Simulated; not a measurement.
Band offsets of CdTe less Sn at a (110) junction, both in the zinc blende type on the lattice of Sn strained by +1 %, plain interfaces, from a 7/7 superlattice relaxed at PBE. Every level ran on that geometry; hybrids on coarser meshes.

Methods: PBE (plane waves to 420 eV, PAW); HSE06 (plane waves to 420 eV, PAW); HSE06 with spin-orbit coupling (plane waves to 420 eV, PAW). Geometries and values that name no level are of the first. Values not marked SOC have no spin–orbit coupling. Its k-point mesh 7×5×1, Fermi–Dirac width 0.01 eV. HSE06 ran on meshes of its own (4×3×4, 4×3×1); its edges and gaps are taken over the mesh and over extra points off it, mostly where PBE has its edges.

```json
[
 {"level": "HSE06", "valence offset (eV)": "-1.10", "conduction offset (eV)": "–", "alignment": "–"},
 {"level": "HSE06+SOC", "valence offset (eV)": "-1.00", "conduction offset (eV)": "–", "alignment": "–"}
]
```

Why is there no PBE row?

Zinc blende (grey) tin is a semimetal with no gap of its own to close. In PBE its bands even overlap: already in unstrained tin, the lowest conduction states, away from Γ, lie below the valence top near Γ. Band counts then don't tell the edges, so a PBE line-up can't be trusted.
